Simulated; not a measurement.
What pressure −2 GPa does to Tl3VSe4

Consider Tl3VSe4 (space group I-43m, No. 217; a = 7.826 Å; a cell from a computed database, its experimental status unchecked).

It is then changed as follows: a negative pressure, −2 GPa.

Level of theory: plane-wave PAW DFT at the r2SCAN level (unnamed code 500 eV), without spin-orbit coupling, earlier PAW set. k-mesh 6×6×6 (Γ-centred); smearing 0.05 eV (Fermi–Dirac).

Density: 6.10 g/cm³ (base 6.79 g/cm³)
Lattice parameter a: 8.111 Å (base 7.826 Å)
Shortest interatomic distance: 2.291 Å (base 2.282 Å)
Enthalpy H = E + PV relative to the base's energy: -0.39 eV/atom
Band gap: 1.79 eV (base 1.82 eV)
Gap character: indirect, H → N (base indirect, H → N)
Width of the top valence band: 0.85 eV (base 0.64 eV)
Hole mass (degenerate bands, along [100]): 1.1, 1.1, 1.7 mₑ (at H)
Valley order (the lowest conduction-band minima on the path, energy above the VBM, named in the base's zone): N along ⟨110⟩ 1.79 eV; a point along ⟨100⟩, about 0.4 Å⁻¹ from Γ 1.92 eV (base N along ⟨110⟩ 1.82 eV; a point along ⟨100⟩, about 0.3 Å⁻¹ from Γ 2.00 eV)

Final structure:

```
CELL_PARAMETERS angstrom
     -4.05564     4.05564     4.05564
      4.05564    -4.05564     4.05564
      4.05564     4.05564    -4.05564
ATOMIC_POSITIONS crystal
  V  0.00000 0.00000 0.00000
  Tl 0.50000 0.50000 0.00000
  Tl 0.00000 0.50000 0.50000
  Tl 0.50000 0.00000 0.50000
  Se 0.67383 0.67383 0.67383
  Se 0.32617 0.00000 0.00000
  Se 0.00000 0.00000 0.32617
  Se 0.00000 0.32617 0.00000
```

With Tl present, leaving out spin-orbit coupling can change the band edges. Load acts through the strain it causes; cell and atoms are relaxed under it. Masses are band curvatures over ±0.01 Å⁻¹ around the edge. Stability against distortions was not tested. Seeded moments were not kept for the base. The final runs are not spin-polarised.
